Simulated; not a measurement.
A junction of BeTe and ZnS (zinc blende or diamond type) with the (110) plane, the lattice of BeTe, plain interfaces has a valence offset of -1.20 eV and a conduction offset of -1.20 eV (ZnS less BeTe; cell of 7/7 layers).

Plane-wave PAW runs of the program at 420 eV without spin–orbit coupling: superlattices relaxed at PBE give the line-up of the potential, and HSE06 the edges of the strained bulks, on coarser meshes and at the points of PBE's edges. Conduction edges are the lowest valleys, and lattices are PBE's, which mostly lie over measured ones. Materials are held in the type named, stable or not, and perovskites are cubic and untilted by symmetry.

The pair is picked from cases where an offset moves by 0.05 eV or more; jumps too large for the change of strain are left out as doubtful line-ups.

Q: How do they change on going to the lattice of ZnS, all else kept?

A: The valence offset moves by -0.51 eV to -1.71 eV, and the conduction offset moves by +0.75 eV to -0.45 eV.
